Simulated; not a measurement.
System: cubic perovskite RbCaF3 (cubic form, which distorts at low temperature). Method: PBEsol (PAW).

Numerical settings: plane-wave cutoff 520 eV, 8×8×8 k mesh, Fermi–Dirac smearing 0.01 eV, scalar-relativistic PAW data made under PBE.

Cell (relaxed at this level):

```
CaRbF3
1.0
    4.43646     0.00000     0.00000
    0.00000     4.43646     0.00000
    0.00000     0.00000     4.43646
Rb Ca F
1 1 3
Direct
  0.00000   0.00000   0.00000
  0.50000   0.50000   0.50000
  0.50000   0.00000   0.50000
  0.00000   0.50000   0.50000
  0.50000   0.50000   0.00000
```

Task: Give the computed bulk modulus B0, band gap, smallest direct gap on the k points sampled and pressure derivative B′ of the bulk modulus.

Result: 
bulk modulus B0: 52.7 GPa
band gap: 6.52 eV
smallest direct gap on the k points sampled: 6.65 eV
pressure derivative B′ of the bulk modulus: 4.7

Note: the relaxation could not lower the start's symmetry, so the cell can be a saddle point above a distorted one.

Spin–orbit coupling is not included.

Computed values are for the static lattice.
